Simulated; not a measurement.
**Response to strain in CdSe**

Take CdSe in the zinc blende structure (space group F-43m, No. 216; a = 6.0816 Å) as the base.

Strains are applied to the cell and any free atomic positions relax.

All numbers come from PBEsol (PAW, spin-orbit coupling left out).

Notes on the quantities. energy relative to the base: free energy F.

| isotropic strain (%) | energy relative to the base (meV/atom) |
|---|---|
| -3 | 41.5 |
| -2 | 17.8 |
| -1 | 4.3 |
| -0.5 | 1.1 |
| 0 | 0.0 |
| 0.5 | 1.0 |
| 1.5 | ? |
| 2 | 15.3 |
| 3 | 33.1 |

Fit ΔE = Aε² + Bε³ (ε in %) to the rows shown and predict the withheld row.

Least squares on the printed values gives A = 4.14 and B = -0.16 meV/atom (largest residual 0.0 meV/atom); this predicts 8.8 meV/atom, and the run gives 8.7 meV/atom, in agreement.

No phonon test of stability was made.
